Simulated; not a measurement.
Consider MgTe in the zinc blende structure (space group F-43m, No. 216; a = 6.509 Å). Axes: x, y, z lie along the cube axes.

The values are results of an electronic-structure code, PBE, PAW, cutoff 420 eV, no spin-orbit coupling, not measurements.

For the base:

- Band gap = 2.33 eV

Modification: compressive biaxial strain of 1.00 % in the plane normal to [001], as in epitaxy on a mismatched substrate; the out-of-plane cell vector and the atoms relax.

Q: Predict the new in-plane stress.

A: The mean in-plane stress (compression positive) amounts to +0.4 GPa.

Q: Predict the new ratio −ε⊥/ε∥.

A: The ratio −ε⊥/ε∥ comes out as 1.27.

Q: How does this affect the band gap?

A: The band gap stays essentially unchanged (2.33 eV against 2.34 eV).

With Te present, leaving out spin-orbit coupling can change the band edges. Stability against distortions was not tested.
